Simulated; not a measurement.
Start of a relaxation of (BeTe)7/(ZnS)7 zinc blende (110) superlattice on Si:

```yaml
crystal:
  lattice:
    - [3.86904, 0.00000, 0.00000]
    - [0.00000, 5.46735, 0.00000]
    - [0.00000, 0.00000, 27.79875]
  atoms:
    - { symbol: Be, position: [0.00000, 0.00000, 0.00000] }
    - { symbol: Te, position: [0.50000, 0.25000, 0.00000] }
    - { symbol: Be, position: [0.50000, 0.50000, 0.07370] }
    - { symbol: Te, position: [0.00000, 0.75000, 0.07370] }
    - { symbol: Be, position: [0.00000, 0.00000, 0.14740] }
    - { symbol: Te, position: [0.50000, 0.25000, 0.14740] }
    - { symbol: Be, position: [0.50000, 0.50000, 0.22110] }
    - { symbol: Te, position: [0.00000, 0.75000, 0.22110] }
    - { symbol: Be, position: [0.00000, 0.00000, 0.29480] }
    - { symbol: Te, position: [0.50000, 0.25000, 0.29480] }
    - { symbol: Be, position: [0.50000, 0.50000, 0.36850] }
    - { symbol: Te, position: [0.00000, 0.75000, 0.36850] }
    - { symbol: Be, position: [0.00000, 0.00000, 0.44220] }
    - { symbol: Te, position: [0.50000, 0.25000, 0.44220] }
    - { symbol: Zn, position: [0.50000, 0.50000, 0.51363] }
    - { symbol: S, position: [0.00000, 0.75000, 0.51363] }
    - { symbol: Zn, position: [0.00000, 0.00000, 0.58278] }
    - { symbol: S, position: [0.50000, 0.25000, 0.58278] }
    - { symbol: Zn, position: [0.50000, 0.50000, 0.65194] }
    - { symbol: S, position: [0.00000, 0.75000, 0.65194] }
    - { symbol: Zn, position: [0.00000, 0.00000, 0.72110] }
    - { symbol: S, position: [0.50000, 0.25000, 0.72110] }
    - { symbol: Zn, position: [0.50000, 0.50000, 0.79026] }
    - { symbol: S, position: [0.00000, 0.75000, 0.79026] }
    - { symbol: Zn, position: [0.00000, 0.00000, 0.85941] }
    - { symbol: S, position: [0.50000, 0.25000, 0.85941] }
    - { symbol: Zn, position: [0.50000, 0.50000, 0.92857] }
    - { symbol: S, position: [0.00000, 0.75000, 0.92857] }
```

Method: PBE (plane waves to 420 eV, PAW). Scalar-relativistic, without spin–orbit coupling. Its k-point mesh 6×5×1, Fermi–Dirac width 0.01 eV.

Held fixed: cell quantities a, b, angles; free forces relaxed under 0.02 eV/Å.

Q: What does it relax into, and how much energy is released?

A: The energy falls by 0.847 eV, and the end has space group Pmm2, which the start had and the run cannot lower.

```yaml
crystal:
  lattice:
    - [3.86904, 0.00000, 0.00000]
    - [0.00000, 5.46735, 0.00000]
    - [0.00000, 0.00000, 27.66644]
  atoms:
    - { symbol: Be, position: [0.00000, 0.96619, 0.99614] }
    - { symbol: Te, position: [0.50000, 0.22589, 0.00183] }
    - { symbol: Be, position: [0.50000, 0.46920, 0.07475] }
    - { symbol: Te, position: [0.00000, 0.72726, 0.07243] }
    - { symbol: Be, position: [0.00000, 0.96865, 0.14686] }
    - { symbol: Te, position: [0.50000, 0.22610, 0.14778] }
    - { symbol: Be, position: [0.50000, 0.46900, 0.22110] }
    - { symbol: Te, position: [0.00000, 0.72651, 0.22110] }
    - { symbol: Be, position: [0.00000, 0.96865, 0.29534] }
    - { symbol: Te, position: [0.50000, 0.22610, 0.29442] }
    - { symbol: Be, position: [0.50000, 0.46920, 0.36745] }
    - { symbol: Te, position: [0.00000, 0.72726, 0.36977] }
    - { symbol: Be, position: [0.00000, 0.96619, 0.44605] }
    - { symbol: Te, position: [0.50000, 0.22589, 0.44037] }
    - { symbol: Zn, position: [0.50000, 0.52696, 0.51413] }
    - { symbol: S, position: [0.00000, 0.77530, 0.51170] }
    - { symbol: Zn, position: [0.00000, 0.02957, 0.58152] }
    - { symbol: S, position: [0.50000, 0.27682, 0.58329] }
    - { symbol: Zn, position: [0.50000, 0.52948, 0.65217] }
    - { symbol: S, position: [0.00000, 0.77810, 0.65132] }
    - { symbol: Zn, position: [0.00000, 0.02842, 0.72110] }
    - { symbol: S, position: [0.50000, 0.27704, 0.72110] }
    - { symbol: Zn, position: [0.50000, 0.52948, 0.79003] }
    - { symbol: S, position: [0.00000, 0.77810, 0.79087] }
    - { symbol: Zn, position: [0.00000, 0.02957, 0.86068] }
    - { symbol: S, position: [0.50000, 0.27682, 0.85890] }
    - { symbol: Zn, position: [0.50000, 0.52696, 0.92807] }
    - { symbol: S, position: [0.00000, 0.77530, 0.93050] }
```
